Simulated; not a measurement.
Output of an unnamed-code run (abridged):

```
WARN output.stress: scf.convergence.dr2_threshold = 1e-7 eV (the SCF's general default) is looser than the 5e-10 eV advised for a printed stress (1e-10 eV for …
WARN output.stress: scf.exx.energy_threshold = 1e-6 eV is looser than the 5e-8 eV advised for a stress under a hybrid functional (1e-8 eV for each atom of the …
WARN dft: RAYON_NUM_THREADS=1 ignored (pool sized by the plan → 1); use --threads N
basis.fft_grid_basis auto: the FFT boxes are laid along the combinations [[1, 0, 1], [0, 1, 1], [0, 0, 1]] of the cell's own vectors, 4.197, 4.197 and 7.138 Å …
Pseudopotentials: kind: paw
Pseudopotential: Ba, paw, valence charge 10
Pseudopotential: Zn, paw, valence charge 12
Pseudopotential: N, paw, valence charge 5
Crystal: 5 atoms, lattice volume = 114.339 Å³
Basis set: ecut = 420 eV, 2201 PW (Γ), FFT grids on a1+a3, a2+a3, a3, exchange–correlation on 60×60×96 points (8 copies of the dense FFT grid, shifted against one another)
Bands: 26, of which v1, the nominal top of the filled ones, is band 21 counted from 1 (20 counted from 0)
Symmetry: 16 space group operations
Space group: I4/mmm (ITA 139), of the structure as read, at distance tolerance 4.9e-5 Å
k-points: 13 of 64
PAW frozen core: Ba, regenerated for the run's functional, and the local potential with it
PAW frozen core: Zn, regenerated for the run's functional, and the local potential with it
PAW frozen core: N, regenerated for the run's functional, and the local potential with it
Initial density: superposition of atomic densities (neutral atoms: chi_scale 0, normalization atom), corrected by the library's trained network
Initial wavefunctions: pseudopotential atomic-orbital guess
Eigensolver: davidson
Functional: x = pbe(κ = 0.804, μ = 0.2195149727645171), c = pbe(β = 0.06672455060314922), warm-up for x = 0.75 pbe(κ = 0.804, μ = 0.2195149727645171) + 0.25 exact, c = pbe(β = 0.06672455060314922)
   [... inner SCF lines left out ...]
SCF 1 stopped early in 6 iterations: F = -15988.378650 eV  dr2 = 7.36e-7
Functional: x = 0.75 pbe(κ = 0.804, μ = 0.2195149727645171) + 0.25 exact, c = pbe(β = 0.06672455060314922)
Exchange kernel: α = 0.2500, full range, Wigner–Seitz truncation, v(0) = 12671.2320 eV·Å³, q-mesh 4×4×4, nearest image of the exchange supercell L = 16.79 Å, …
SCF 2 stopped early in 7 iterations: F = -15995.480788 eV  dr2 = 8.20e-6
hybrid outer 1: dexx = +3.331e-2 eV, tail = 6.98e-5 eV
Exchange kernel: α = 0.2500, full range, Wigner–Seitz truncation, v(0) = 12671.2320 eV·Å³, q-mesh 4×4×4, nearest image of the exchange supercell L = 16.79 Å, …
SCF 3 converged in 7 iterations: F = -15995.480463 eV  dr2 = 1.02e-9
hybrid outer 2: dexx = +2.804e-6 eV, tail = 2.69e-8 eV, Δε = 4.79e-3 eV (about 1.15e-4 eV left of the loop's levels), ΔF = 7.76e-3 eV/Å (tail 8.10e-4)
hybrid SCF converged: 2 outer / 14 inner (+6 warm-up), last move |dexx| = 2.80e-6 eV, tail = 2.69e-8 eV
Stability not checked (fock_operator)
Free energy (F): -15995.480463 eV
Frozen-core exchange: fock
Harris-Foulkes:  -15995.480463 eV  (|F-HF|=7.88e-10)
Internal energy: -15995.480463 eV  (E = F + TS)
E sigma→0 (E₀):  -15995.480463 eV
Fermi energy:    8.387368 eV
--- Per-component energies (eV) ---
  E_band       = -118.525116
  E_kinetic    = 723.959474
  E_local      = -3017.538516  (includes V_loc(G=0)·N_el)
  E_nonlocal   = 814.877099
  E_hartree    = 1213.129738
  E_xc         = -459.233394
  E_vxc        = -370.279127  (∫ρ·V_xc dr)
  E_exx        = -122.427482  (= α·E_x^exact, valence–valence)
  E_paw        = -12549.997065  (= ΣΔE_a)
  E_vpaw       = -450.947650  (= ΣTr[D̂ρ^β])
  E_aug_tail   = -0.000192  (compensation charges beyond the density's cutoff)
  E_ewald      = -2598.482328
  E_core_change = 0.232202  (= ΣΔE_core)
  E_smearing   = -0.000000  (= −TS)
  E_closure    = -0.000001  (closes the sum)
  Σ components = -15995.480463   (vs F -15995.480463, Δ=0.00e0)
--- Forces (eV/Å), atoms counted from 1 ---
  atom   1  Ba     0.00000000    -0.00000000     0.29915591
  atom   2  Ba     0.00000000     0.00000000    -0.29915591
  atom   3  Zn     0.00000000     0.00000000     0.00000000
  atom   4  N      0.00000000     0.00000000    -0.04340144
  atom   5  N      0.00000000     0.00000000     0.04340144
  max |Σ_I F_I| component: 1.11e-16 eV/Å
--- Stress (GPa, compression-positive) ---
       -1.150871       0.000000       0.000000
        0.000000      -1.150871       0.000000
        0.000000      -0.000000      -1.199579
  P = ⅓ Tr σ = -1.1671 GPa (-11.671 kbar)
  The stress holds the Pulay correction. Without it, at fixed plane waves, as pw.x and ABINIT print it: P = -1.3193 GPa
--- Band table (eV; the first three rows and the last of 13) ---
  k-point 0: bands = ["-21.4941", "-21.2745", "-7.1370", "-6.7897", "-6.1578", "-5.5674", "-5.5674", "-5.1804", "-5.1804", "-4.5631", "-0.9856", "-0.9856", "-0.9705", "-0.9283", "-0.6069", "4.3563", "5.5569", "6.3777", "6.3777", "7.4094", "7.4094", [...]
  k-point 1: bands = ["-21.4088", "-21.2825", "-7.5463", "-7.1652", "-5.9468", "-5.8622", "-5.3750", "-5.1907", "-5.0580", "-4.4098", "-1.0305", "-0.9864", "-0.9383", "-0.9296", "-0.4494", "4.2233", "5.2615", "5.6419", "5.9847", "6.1837", "7.1813", [...]
  k-point 2: bands = ["-21.3242", "-21.2932", "-7.2458", "-6.7190", "-6.1897", "-6.1376", "-5.5643", "-5.5569", "-5.5015", "-4.9000", "-0.9902", "-0.9858", "-0.9430", "-0.8908", "-0.4450", "4.4190", "5.8359", "5.8573", "6.2616", "7.1268", "7.3089", [...]
  k-point 12: bands = ["-21.4616", "-21.3087", "-7.4125", "-6.7197", "-5.6024", "-5.6024", "-5.3217", "-5.1701", "-5.1406", "-5.1406", "-0.9929", "-0.9929", "-0.9708", "-0.9282", "-0.4594", "3.1463", "6.0445", "6.7031", "6.7031", "7.2087", "7.2087", [...]
```

The structure:

```xyz
5
Lattice="-2.0984 2.0984 6.4919 2.0984 -2.0984 6.4919 2.0984 2.0984 -6.4919" Properties=species:S:1:pos:R:3 pbc="T T T"
Ba     0.0000     0.0000     8.5007
Ba     0.0000     0.0000     4.4830
Zn     0.0000     0.0000     0.0000
N      0.0000     0.0000    11.1568
N      0.0000     0.0000     1.8269
```

Q: What input produced this log?

A: Other spellings and defaults could give the same log, and not every line can be read from it. The input that was run (DFT, PBE0, plane waves, default PAW files made with PBE):

Unnamed-code input:
```yaml
crystal:
  lattice:
    - [-2.09837500, 2.09837500, 6.49187000]
    - [2.09837500, -2.09837500, 6.49187000]
    - [2.09837500, 2.09837500, -6.49187000]
  atoms:
    - { symbol: Ba, position: [0.65472000, 0.65472000, 0.00000000] }
    - { symbol: Ba, position: [0.34528000, 0.34528000, 0.00000000] }
    - { symbol: Zn, position: [0.00000000, 0.00000000, 0.00000000] }
    - { symbol: N, position: [0.85929000, 0.85929000, 0.00000000] }
    - { symbol: N, position: [0.14071000, 0.14071000, 0.00000000] }
basis:
  ecutwfc: 420.0
kpoints:
  mp_grid:
    grid: [4, 4, 4]
hamiltonian:
  xc: pbe0
  pseudopotentials:
    kind: paw
scf:
  occupations:
    method: gaussian
    width: 0.05
output:
  forces: true
  eigenvalues: true
  stress: true
```

The starting cell comes from a database of computed structures (which also holds hypothetical and non-ambient phases and stackings), without a prior relaxation at this level. The unnamed code's pressure includes its estimate of the finite-basis (Pulay) stress.

The unnamed code is a quantum-chemistry and plane-wave program.
